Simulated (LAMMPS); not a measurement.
One set-up with several potentials: a periodic row of edge dislocations in Al (fcc), 140 Å apart on the (111) plane, under a shear stress of 200 MPa at 300 K.

Interatomic potentials used:
- EAM-type AlCu.eam.alloy: classical MD, pair style eam/alloy, file AlCu.eam.alloy (LAMMPS); Cai and Ye, Phys Rev B, 54, 8398-8410 (1996)
- EAM-type AlFe_mm.eam.fs: classical MD, pair style eam/fs, file AlFe_mm.eam.fs (LAMMPS); Mendelev, Srolovitz, Ackland and Han, J Mater Res 20, 208-218 (2005)
- EAM-type Al_jnp.eam: classical MD, pair style eam, file Al_jnp.eam (LAMMPS); Jacobsen, Norskov and Puska, Phys Rev B, 35, 7423 (1987)
- EAM-type Al_mm.eam.fs: classical MD, pair style eam/fs, file Al_mm.eam.fs (LAMMPS)
- EAM-type Al_zhou.eam.alloy: classical MD, pair style eam/alloy, file Al_zhou.eam.alloy (LAMMPS); Zhou et al, Acta Mater, 49, 4005 (2001)
- EAM-type NiAlH_jea.eam.alloy: classical MD, pair style eam/alloy, file NiAlH_jea.eam.alloy (LAMMPS); Moody and Baskes, Modell Sim Mater Sci Eng, 3, 289-307 (1995)

```
potential                            speed          drag
----------------------------  ------------  ------------
EAM-type AlCu.eam.alloy       1792 ± 8 m/s   3.2e-5 Pa s
EAM-type AlFe_mm.eam.fs       2167 ± 4 m/s   2.6e-5 Pa s
EAM-type Al_jnp.eam           1977 ± 3 m/s   2.9e-5 Pa s
EAM-type Al_mm.eam.fs         1880 ± 3 m/s   3.1e-5 Pa s
EAM-type Al_zhou.eam.alloy    1963 ± 4 m/s   3.0e-5 Pa s
EAM-type NiAlH_jea.eam.alloy   517 ± 9 m/s  0.00011 Pa s
```

Caution (rows EAM-type AlCu.eam.alloy; EAM-type AlFe_mm.eam.fs; EAM-type Al_jnp.eam; EAM-type Al_mm.eam.fs; EAM-type Al_zhou.eam.alloy): at such speeds drag grows with speed, so τ b / v is not the low-speed coefficient.

Caution: the potential EAM-type AlFe_mm.eam.fs is made for dilute Fe in Al.

Caution: the potential EAM-type NiAlH_jea.eam.alloy is made for Ni, Ni3Al and hydrogen in them.

The ± values are statistical; the model's systematic error is not in them.
